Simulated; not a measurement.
Start of a relaxation of (Hf,Y)(O,F)O alloy cell HfYFO3 (polar orthorhombic (Pca2_1) start), prepared with a machine-learned potential:

```
CELL_PARAMETERS angstrom
      5.43797     5.26642     5.30782
     -5.43782     5.22718    -5.26899
     -5.43438     5.26624     5.30424
ATOMIC_POSITIONS crystal
  Y  0.15967 0.53660 0.60782
  Hf 0.15418 0.00273 0.10349
  Hf 0.64357 0.52183 0.11990
  Y  0.66211 0.02772 0.58992
  Hf 0.83992 0.49867 0.36968
  Y  0.85313 0.98523 0.88621
  Y  0.33261 0.48412 0.89351
  Hf 0.35884 0.00737 0.36629
  Y  0.37520 0.27628 0.64126
  Hf 0.38208 0.76806 0.12828
  Hf 0.87043 0.25481 0.14413
  Y  0.88772 0.78930 0.61067
  Hf 0.63133 0.75414 0.35350
  Y  0.61393 0.22874 0.86108
  Y  0.11047 0.75000 0.86946
  Hf 0.13146 0.24457 0.33656
  F  0.21018 0.34357 0.50267
  O  0.20942 0.81692 0.04472
  F  0.72196 0.34686 0.00507
  O  0.70078 0.83423 0.51031
  F  0.79928 0.52340 0.62570
  O  0.78410 0.02257 0.13318
  O  0.28711 0.52326 0.14111
  F  0.29821 0.03987 0.60506
  O  0.10453 0.04340 0.89223
  F  0.08159 0.58278 0.38512
  O  0.60043 0.10596 0.35309
  F  0.59329 0.56752 0.88779
  O  0.90183 0.76659 0.28046
  F  0.89939 0.27474 0.75794
  F  0.38787 0.77854 0.75688
  O  0.40703 0.28362 0.25927
  O  0.61083 0.50542 0.36857
  O  0.59072 0.96857 0.88155
  O  0.07773 0.47564 0.89632
  O  0.12687 0.00931 0.35051
  O  0.38405 0.26000 0.88583
  O  0.40663 0.77406 0.34795
  O  0.91459 0.29242 0.34320
  O  0.87020 0.74752 0.87387
  O  0.63213 0.26222 0.59652
  O  0.60485 0.72490 0.12288
  O  0.09063 0.21866 0.13025
  O  0.14266 0.77083 0.59251
  O  0.39449 0.53331 0.61750
  O  0.38364 0.01204 0.13588
  O  0.85635 0.50610 0.14265
  O  0.91995 0.05096 0.59565
```

Calculation: PBE (plane waves to 420 eV, PAW). No spin–orbit coupling. Its k-point mesh 3×3×3, Fermi–Dirac width 0.01 eV.

Held fixed: nothing of the cell; free forces relaxed under 0.03 eV/Å.

Problem. What does it relax into, and how much energy is released?

Solution. The energy falls by 0.101 eV, and the end has space group P1.

```
CELL_PARAMETERS angstrom
      5.41501     5.30212     5.33528
     -5.41794     5.23076    -5.26149
     -5.42293     5.30509     5.34034
ATOMIC_POSITIONS crystal
  Y  0.15775 0.53830 0.60888
  Hf 0.15208 0.00224 0.10136
  Hf 0.64078 0.52114 0.12045
  Y  0.66326 0.03091 0.58858
  Hf 0.84152 0.50070 0.36625
  Y  0.85310 0.98451 0.88581
  Y  0.33300 0.48547 0.89095
  Hf 0.36144 0.00573 0.36451
  Y  0.37604 0.27706 0.63857
  Hf 0.38224 0.76912 0.12633
  Hf 0.87160 0.25633 0.14179
  Y  0.88768 0.79106 0.60880
  Hf 0.63242 0.75671 0.35503
  Y  0.61399 0.23090 0.85893
  Y  0.10927 0.75217 0.86925
  Hf 0.13323 0.24564 0.33539
  F  0.20688 0.34301 0.50494
  O  0.20284 0.81198 0.04862
  F  0.71843 0.34021 0.00934
  O  0.69683 0.83025 0.51724
  F  0.80685 0.52348 0.62916
  O  0.78769 0.02340 0.13124
  O  0.29045 0.52447 0.13667
  F  0.30896 0.03770 0.60787
  O  0.10428 0.04210 0.88882
  F  0.08248 0.57875 0.38565
  O  0.60227 0.10245 0.35400
  F  0.59111 0.55859 0.89071
  O  0.89797 0.76791 0.28377
  F  0.89996 0.27409 0.76223
  F  0.38774 0.77915 0.76319
  O  0.40440 0.28073 0.26399
  O  0.61075 0.50666 0.36878
  O  0.59022 0.97044 0.88079
  O  0.07899 0.47765 0.89415
  O  0.12469 0.00799 0.35134
  O  0.38429 0.25977 0.88001
  O  0.40595 0.77761 0.34766
  O  0.91469 0.29297 0.34210
  O  0.86937 0.74762 0.87257
  O  0.63452 0.26609 0.59605
  O  0.60516 0.72607 0.12224
  O  0.09399 0.22079 0.12705
  O  0.14342 0.77332 0.59302
  O  0.39001 0.53238 0.61888
  O  0.38241 0.01321 0.13254
  O  0.85496 0.50673 0.14144
  O  0.91803 0.05043 0.59704
```
